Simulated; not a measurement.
Given:

```yaml
crystal:
  lattice:
    - [3.94643, 0.00000, 0.00000]
    - [-1.97321, 3.41771, 0.00000]
    - [0.00000, 0.00000, 6.56334]
  atoms:
    - { symbol: Zn, position: [0.33333, 0.66667, 0.00162] }
    - { symbol: Zn, position: [0.66667, 0.33333, 0.50162] }
    - { symbol: Se, position: [0.33333, 0.66667, 0.37338] }
    - { symbol: Se, position: [0.66667, 0.33333, 0.87338] }
```

The numbers are results of PBEsol with spin-orbit coupling, rigid bands (plane waves, PAW), not measurements. Condition of this run: biaxial stress xx = yy = 1 GPa (compression positive) (the target of the relaxation). Geometry: cell and atoms relaxed with PBEsol, then loaded as said.

Q: Predict the hole conductivity mass (n e² τ/σ) at 300 K, by direction if it differs.

A: 0.50 (x), 0.50 (y), 1.42 (z) mₑ.

Q: Predict the electron conductivity mass (n e² τ/σ) at 300 K, by direction if it differs.

A: 0.110 (x), 0.110 (y), 0.096 (z) mₑ.

Q: And the band gap?

A: 1.16 eV at this level; semilocal functionals usually fall short of the measured gap.

Rigid bands, one relaxation time for all states, no polarons.
